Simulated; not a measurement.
Unnamed-code run on layered BN (P6_3/mmc, 4 atoms in the cell; N lies above N, unlike ordinary h-BN, where B lies above N): self-consistent single point.

Method of the run: HSE06, PAW files made with PBE (plane waves; the unnamed code).

```
BN
1.0
    2.45861     0.00000     0.00000
   -1.22931     2.12922     0.00000
    0.00000     0.00000     7.24257
B N
2 2
Direct
  0.66667   0.33333   0.75000
  0.33333   0.66667   0.25000
  0.00000   0.00000   0.75000
  0.00000   0.00000   0.25000
```

Reference input (self-consistent single point, DFT, HSE06, plane waves, PAW files made with PBE): basis.ecutwfc = 30.9 Ry; kpoints.mp_grid.grid = 9 9 3; hamiltonian.xc = hse06; hamiltonian.pseudopotentials = {kind: paw} (an earlier, softer set of the program's PAW files); scf.occupations.method = fixed. This run's input differs from it in these lines:

Unnamed-code input:
```diff
@@ -11,3 +11,3 @@
 basis:
-  ecutwfc: 30.9 Ry
+  ecutwfc: 21.7 Ry
 kpoints:
```

Log, with long lists cut:

```
   [... inner SCF lines left out ...]
SCF 1 stopped early in 5 iterations: F = -1084.167603 eV  dr2 = 9.42e-4
Functional: x = pbe(κ = 0.804, μ = 0.2195149727645171) + 0.25 (exact − pbe) at short range (hse, ω = 0.20786987370883472 Å⁻¹), c = pbe(β = 0.06672455060314922); HSE06 as pw.x's `hse` composes it (authors' and Libxc's form: `xc: wpbeh`)
Exchange kernel: α = 0.2500, screened, ω = 0.2079 Å⁻¹, Wigner–Seitz truncation, v(0) = 1046.2648 eV·Å³, q-mesh 9×9×3, nearest image of the exchange supercell L = 21.73 Å, pair-density grid 12×12×32, without the augmentation charges, whose exchange [...]
SCF 2 stopped early in 6 iterations: F = -1084.489476 eV  dr2 = 8.71e-7
hybrid outer 1: dexx = +6.065e-3 eV, tail = 1.32e-5 eV
Exchange kernel: α = 0.2500, screened, ω = 0.2079 Å⁻¹, Wigner–Seitz truncation, v(0) = 1046.2648 eV·Å³, q-mesh 9×9×3, nearest image of the exchange supercell L = 21.73 Å, pair-density grid 12×12×32, without the augmentation charges, whose exchange [...]
SCF 3 converged in 4 iterations: F = -1084.489554 eV  dr2 = 5.43e-9
hybrid outer 2: dexx = +2.427e-7 eV, tail = 1.54e-8 eV, Δε = 1.84e-3 eV (about 6.82e-5 eV left of the loop's levels)
hybrid SCF converged: 2 outer / 10 inner (+5 warm-up), last move |dexx| = 2.43e-7 eV, tail = 1.54e-8 eV
Stability not checked (fock_operator)
Free energy (F): -1084.489555 eV
Frozen-core exchange: fock
Internal energy: -1084.489555 eV  (E = F + TS)
E sigma→0 (E₀):  -1084.489555 eV
Fermi energy:    3.742005 eV
--- Forces (eV/Å), atoms counted from 1 ---
  atom   1  B     -0.00000000    -0.00000000    -0.00000000
   [... zero for the other atoms too ...]
--- Stress (GPa, compression-positive) ---
       17.934221      -0.000000       0.000000
        0.000000      17.934221       0.000000
        0.000000       0.000000       1.960978
  P = ⅓ Tr σ = 12.6098 GPa (126.098 kbar)
  The stress holds the Pulay correction. Without it, at fixed plane waves, as pw.x and ABINIT print it: P = -1.1050 GPa
```

The run converged, with 15 iterations in all over 3 SCF loops. Against the reference run the free energy rises by 129 meV/atom, the pressure goes from 11.20 to 12.61 GPa and the gap on the mesh goes from 5.197 to 5.173 eV.

The starting cell comes from a database of computed structures (which also holds hypothetical and non-ambient phases and stackings), without a prior relaxation at this level. Its lattice was rescaled by a random factor within 2.5 % of one. The unnamed code's pressure includes its estimate of the finite-basis (Pulay) stress. Without the estimate this run gives -1.10 GPa. The cutoff lies below the one recommended for these files.

Cost on one core of a shared machine: roughly 30 s.
